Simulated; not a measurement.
# PBE against PBEsol: Ba, x(Cs) = 0.75, 4 atoms, Fm-3m

The parent structure is Ba in the bcc (W type) structure (space group Im-3m, No. 229; a = 5.021 Å).

(Cell as relaxed with PBE.)

Levels (PAW): PBE (420 eV, without spin-orbit coupling); PBEsol (420 eV, scalar-relativistic without spin-orbit coupling).

Each level relaxes its own structure.

| base | PBE | PBEsol |
|---|---|---|
| volume per atom | 63.30 Å³ | 58.13 Å³ |
| lattice parameter a | 5.021 Å | 4.881 Å |
| band gap | zero | zero |

Now apply this change: Cs replaces 75.0 % of the Ba, ordered in a cell of 4 atoms (starting symmetry Fm-3m) and fully relaxed.

```json
[
 {"quantity": "mixing energy (to 0.01 eV only: unlike meshes or grids)", "PBE": "+0.16 eV/atom", "PBEsol": "+0.16 eV/atom"},
 {"quantity": "volume per atom", "PBE": "98.42 Å³", "PBEsol": "90.68 Å³"}
]
```

PBE's volume per atom lies 7.733 Å³ above PBEsol's (8.5 %); the two agree on the mixing energy. Neither level is exact; PBEsol is the comparison here, not a measurement.

These are small ordered cells, not random alloys; other orderings at the same x differ. Stability against distortions was not tested. The base started in Cmcm and relaxed to Im-3m at this level. All final runs are without spin polarisation. An odd electron count without spin: Cs3Ba.
